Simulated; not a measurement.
Consider a (001) superlattice of 6 layers of CaS and 6 of CdS (both in the rock salt type), in-plane lattice that of CdS; the cell holds Ca6S12Cd6 (CdS held in this type, which need not be the stable form). Offsets are the edge of CdS less that of CaS.

Values marked by level come from PBE (plane waves to 420 eV, PAW); HSE06 (plane waves to 420 eV, PAW). Geometries and values that name no level are of the first. Scalar-relativistic, without spin–orbit coupling; PBE gaps are too small against experiment. Its k-point mesh 8×8×1, Fermi–Dirac width 0.01 eV. HSE06 ran on meshes of its own (5×5×4); its edges and gaps are taken over the mesh and over extra points off it, mostly where PBE has its edges.

Predict its period, gap and band alignment.


| Property | Result |
|---|---|
| period | 33.91 Å |
| in-plane lattice vector | 3.886 Å |
| strain of bulk CaS held on this lattice, in plane and along the normal | -3.79 %, then +1.57 % |
| PBE gap of the superlattice over the mesh and listed points off it | 0.54 eV |
| valence offset, CdS less CaS (PBE) | +0.50 eV |
| valence offset, CdS less CaS (HSE06 edges on the PBE line-up) | +0.53 eV |
